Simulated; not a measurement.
Take TiSi2 (space group Fddd, No. 70) as the base.

```yaml
crystal:
  lattice:
    - [0.00000, 4.13234, 4.28268]
    - [2.40310, 0.00000, 4.28268]
    - [2.40310, 4.13234, 0.00000]
  atoms:
    - { symbol: Si, position: [0.66302, 0.33698, 0.66302] }
    - { symbol: Si, position: [0.33698, 0.66302, 0.33698] }
    - { symbol: Si, position: [0.58698, 0.91302, 0.58698] }
    - { symbol: Si, position: [0.91302, 0.58698, 0.91302] }
    - { symbol: Ti, position: [0.00000, 0.00000, 0.00000] }
    - { symbol: Ti, position: [0.25000, 0.25000, 0.25000] }
```

The other end (x = 1) is TiRu₂ (space group Fddd, No. 70; a hypothetical phase, not in the database extracts checked): 14.66 Å³/atom, gap zero; this end may not be an ambient phase.

Method: DFT with PBE, PAW potentials and a 420 eV plane-wave cutoff, spin-orbit coupling left out.

Before the change:

Band gap: zero

Modification: Ru replaces 87.5 % of the Si, ordered in a cell of 12 atoms (starting symmetry P1) and fully relaxed.

Starting cell:

```xyz
12
Lattice="2.4266 -4.1728 0.0000 2.4266 0.0000 4.3246 -4.8533 -4.1728 4.3246" Properties=species:S:1:pos:R:3 pbc="T T T"
Ru    -2.4266    -2.8123     4.3246
Ru     2.4266    -2.8123     4.3246
Ru    -2.4266    -5.5333     4.3246
Si     2.4266    -5.5333     4.3246
Ru    -1.2133    -3.4469     6.4869
Ru     1.2133    -3.4469     2.1623
Ru     1.2133    -4.8987     6.4869
Ru     1.2133    -0.7259     2.1623
Ti     0.0000     0.0000     0.0000
Ti     0.0000    -4.1728     4.3246
Ti    -1.2133    -6.2592     6.4869
Ti    -1.2133    -2.0864     2.1623
```

What happens to the mixing energy, deviation of the volume from the linear and band gap?

The mixing energy is -0.12 eV/atom (to 0.01 eV only: unlike meshes or grids) (against an end that may be hypothetical); the deviation of the volume from the linear (Vegard-type) interpolation is -0.5 %; the band gap is still zero.

Each cell is one ordered arrangement of few atoms, which overstates ordering effects compared with a random alloy. The mixed cell relaxes far from the TiSi2 structure (its two shorter edges go from 4.83 and 4.96 Å to 4.56 and 5.31 Å), while both ends keep Fddd symmetry, so the mixing energy includes a change of structure and isn't that of mixing on a fixed lattice type. No phonon test of stability was made. The final runs are not spin-polarised.
